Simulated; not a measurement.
Unnamed-code run on a (001) slab of Os (cut from a parent of space group no. 194; 4 atoms in the cell): self-consistent single point.

Method of the run: PBE (plane waves, PAW; the unnamed code).

The change in words: vacuum of 4 angstrom (first run: 14 Å). Reference geometry:
```yaml
crystal:
  lattice:
    - [2.71635, 0.00000, 0.00000]
    - [-1.35817, 2.35243, 0.00000]
    - [0.00000, 0.00000, 20.44758]
  atoms:
    - { symbol: Os, position: [0.66667, 0.33333, 0.34234] }
    - { symbol: Os, position: [0.33333, 0.66667, 0.44745] }
    - { symbol: Os, position: [0.66667, 0.33333, 0.55255] }
    - { symbol: Os, position: [0.33333, 0.66667, 0.65766] }
```

Reference input (self-consistent single point, DFT, PBE, plane waves, default PAW files): basis.ecutwfc = 30.9 Ry; kpoints.mp_grid.grid = 13 13 1; hamiltonian.xc = pbe; hamiltonian.pseudopotentials = {kind: paw} (the program's default PAW files); scf.occupations.method = fermi_dirac; scf.occupations.width = 0.0073 Ry. This run's input differs from it in these lines:

Unnamed-code input:
```diff
@@ -4,8 +4,8 @@
     - [-1.35817500, 2.35242800, 0.00000000]
-    - [0.00000000, 0.00000000, 20.44758400]
+    - [0.00000000, 0.00000000, 10.44757300]
   atoms:
-    - { symbol: Os, position_ang: [1.35817636, 0.78414188, 7.00000546] }
-    - { symbol: Os, position_ang: [-0.00000136, 1.56828612, 9.14921012] }
-    - { symbol: Os, position_ang: [1.35817636, 0.78414188, 11.29837388] }
-    - { symbol: Os, position_ang: [-0.00000136, 1.56828612, 13.44757854] }
+    - { symbol: Os, position_ang: [1.35817636, 0.78414188, 1.99999979] }
+    - { symbol: Os, position_ang: [-0.00000136, 1.56828612, 4.14920138] }
+    - { symbol: Os, position_ang: [1.35817636, 0.78414188, 6.29837162] }
+    - { symbol: Os, position_ang: [-0.00000136, 1.56828612, 8.44757321] }
 basis:
```

Output, abridged:

```
SCF iter   1: F=—  HF=-45535.992041 eV  |F-HF|=—  |Δ(HF+E_count)|=         —  Δρ=9.95e-3  dr2=4.51e-2  ethr=1.77e-3  ⟨swp⟩=5.8  Hψ=2998  notcnv=0
all-band conjugate gradients solve this SCF's bands
preconditioner: auto → LDOS
SCF iter   2: F=—  HF=-45536.000369 eV  |F-HF|=—  |Δ(HF+E_count)|=   8.33e-3  Δρ=4.13e-3  dr2=2.54e-2  ethr=7.05e-5  ⟨swp⟩=2.9  Hψ=1771  notcnv=0
SCF iter   3: F=—  HF=-45535.996080 eV  |F-HF|=—  |Δ(HF+E_count)|=   4.29e-3  Δρ=1.38e-3  dr2=3.29e-3  ethr=3.97e-5  ⟨swp⟩=2.0  Hψ=1178  notcnv=0
SCF iter   4: F=—  HF=-45535.995375 eV  |F-HF|=—  |Δ(HF+E_count)|=   7.05e-4  Δρ=3.87e-4  dr2=7.39e-5  ethr=5.15e-6  ⟨swp⟩=2.0  Hψ=1190  notcnv=0
SCF iter   5: F=—  HF=-45535.995422 eV  |F-HF|=—  |Δ(HF+E_count)|=   4.73e-5  Δρ=8.55e-5  dr2=5.75e-6  ethr=1.15e-7  ⟨swp⟩=2.3  Hψ=1322  notcnv=0
SCF iter   6: F=—  HF=-45535.995426 eV  |F-HF|=—  |Δ(HF+E_count)|=   3.14e-6  Δρ=2.60e-5  dr2=8.02e-7  ethr=8.99e-9  ⟨swp⟩=2.0  Hψ=1176  notcnv=0
SCF iter   7: F=-45535.995426 eV  HF=-45535.995426 eV  |F-HF|=4.42e-9  |Δ(HF+E_count)|=   2.40e-7  Δρ=5.84e-6  dr2=3.57e-8  ethr=1.56e-10  ⟨swp⟩=4.3  Hψ=3623  notcnv=0
SCF 1 converged in 7 iterations: F = -45535.995426 eV  dr2 = 3.57e-8
Free energy (F): -45535.995426 eV
Internal energy: -45535.879652 eV  (E = F + TS)
E sigma→0 (E₀):  -45535.937539 eV
Entropy (-TS):   -0.115774 eV (-28.943 meV/atom)
Fermi energy:    21.121344 eV
--- Forces (eV/Å), atoms counted from 1 ---
  atom   1  Os     0.00000000    -0.00000000    -0.12290293
  atom   2  Os    -0.00000000     0.00000000    -0.86262302
  atom   3  Os    -0.00000000    -0.00000000     0.86262302
  atom   4  Os     0.00000000     0.00000000     0.12290293
--- Stress (GPa, compression-positive) ---
        1.890399      -0.000000       0.000000
       -0.000000       1.890399       0.000000
       -0.000000       0.000000      -6.435885
  P = ⅓ Tr σ = -0.8850 GPa (-8.850 kbar)
  The stress holds the Pulay correction. Without it, at fixed plane waves, as pw.x and ABINIT print it: P = -0.9590 GPa
```

The run converged in 7 iterations. Against the reference run the free energy goes down by 44.8 meV/atom and the largest force goes from 0.701 to 0.863 eV/Å.

The starting cell has typed, rounded lattice constants, without a prior relaxation at this level. The slab is cut from that crystal, and its faces are unrelaxed. Its lattice was rescaled by up to half a per cent. Spin-orbit coupling is off. Spin polarisation is off.
